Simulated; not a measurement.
A geometry from early in the relaxation of CH3 on the 1x1 (110) surface of bcc W, one in a 2x2 cell, started at the site 'top W'.

```yaml
crystal:
  lattice:
    - [5.51535, 0.00000, 0.00000]
    - [-1.83845, 5.19992, 0.00000]
    - [0.00000, 0.00000, 26.00000]
  atoms:
    - { symbol: W, position: [0.25000, 0.25000, 0.37289] }
    - { symbol: W, position: [0.25000, 0.75000, 0.37289] }
    - { symbol: W, position: [0.75000, 0.25000, 0.37289] }
    - { symbol: W, position: [0.75000, 0.75000, 0.37289] }
    - { symbol: W, position: [0.00000, 0.00000, 0.45653] }
    - { symbol: W, position: [0.00000, 0.50000, 0.45653] }
    - { symbol: W, position: [0.50000, 0.00000, 0.45653] }
    - { symbol: W, position: [0.50000, 0.50000, 0.45653] }
    - { symbol: W, position: [0.25000, 0.25000, 0.54347] }
    - { symbol: W, position: [0.25000, 0.75000, 0.54347] }
    - { symbol: W, position: [0.75000, 0.25000, 0.54347] }
    - { symbol: W, position: [0.75000, 0.75000, 0.54347] }
    - { symbol: W, position: [0.00000, 0.00000, 0.62711] }
    - { symbol: W, position: [0.00000, 0.50000, 0.62711] }
    - { symbol: W, position: [0.50000, 0.00000, 0.62711] }
    - { symbol: W, position: [0.50000, 0.50000, 0.62711] }
    - { symbol: C, position: [0.50000, 0.50000, 0.72019] }
    - { symbol: H, position: [0.68675, 0.50000, 0.73442] }
    - { symbol: H, position: [0.46381, 0.67154, 0.73442] }
    - { symbol: H, position: [0.34944, 0.32846, 0.73442] }
```

Model: 20-atom slab, 6.6 Å thick at the start under the adsorbate (thin: gaps and levels are the slab's own), 6x6x1 mesh, Fermi-Dirac 0.1 eV, dipole correction, one frame; no symmetry held; spin-polarised, no spin-orbit, no U, no dispersion correction.

Task: Which of the free atoms feel forces over three tenths of the largest in PBE run with an electronic-structure code, and what are they? Held atoms (counted from 1): 1, 2, 3, 4, 5, 6, 7, 8.

Result: 

```json
[
 {"atom": "W16", "Fx (eV/Å)": "-0.02", "Fy": "-0.02", "Fz": "2.40"},
 {"atom": "C17", "Fx (eV/Å)": "-0.02", "Fy": "-0.09", "Fz": "-1.01"}
]
```
